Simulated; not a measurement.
System: rutile NiF₂. Method: PBE (PAW).

Settings: plane-wave cutoff 520 eV, 8×8×12 k mesh (along the axes of the cell as run), Fermi–Dirac smearing 0.01 eV, spin-polarised with parallel moments, scalar-relativistic PAW data made under PBE.

Response to compression and expansion:

Shape and atoms are relaxed at each volume.

| V (Å³/atom) | P (GPa) | direct gap at Γ (eV) | c (Å) | a (Å) |
|---|---|---|---|---|
| 11.098 | 4.78 | 0.793 | 3.098 | 4.636 |
| 11.329 | 2.24 | 0.788 | 3.110 | 4.675 |
| 11.560 | 0.00 | 0.784 | 3.123 | 4.713 |
| 11.792 | -1.97 | 0.779 | 3.134 | 4.751 |
| 12.023 | -3.72 | 0.774 | 3.143 | 4.791 |

A straight line through the gaps at Γ against ln V gives a volume deformation potential dE_g(Γ)/d ln V of -0.2 eV: the gap at Γ widens under compression.

Note: the magnetic order was assumed, not searched for or taken from measurement; without U or exact exchange, gaps and moments of open d shells tend to come out too small; the bulk modulus comes from volumes at which shape and atoms were relaxed.

The program is a code for electronic structure.
